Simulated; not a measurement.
ScCu2: response to strain

Base system: ScCu₂ (space group I4/mmm, No. 139; a = 3.251 Å, c = 8.242 Å; a cell from a computed database, its experimental status unchecked). Axes: x, y, z lie along a, b, c of the conventional cell.

Strains are applied to the cell and any free atomic positions relax; under stress the whole cell relaxes.

Level of theory: PBEsol, PAW, 420 eV (no SOC).

Candidates:
(a) uniaxial strain ε_yy = +3.85 %
(b) isotropic strain +2.84 %
(c) uniaxial strain ε_yy = +2.70 %
(d) uniaxial stress, 3 GPa compression along z

Notes on the quantities. energy relative to the base: free energy F.

Question: Order them by energy relative to the base, highest first.

Answer: (b) isotropic strain +2.84 % (+35 meV/atom), (a) uniaxial strain ε_yy = +3.85 % (+9.2 meV/atom), (c) uniaxial strain ε_yy = +2.70 % (+4.6 meV/atom), (d) uniaxial stress, 3 GPa compression along z (+2.9 meV/atom)

Without a gap, meshes like the base's 20×20×20 leave anisotropic stresses uncertain by several tenths of a GPa, and small strain energies with them. Beyond what the load breaks, stability against distortions was not tested. The final runs are not spin-polarised.
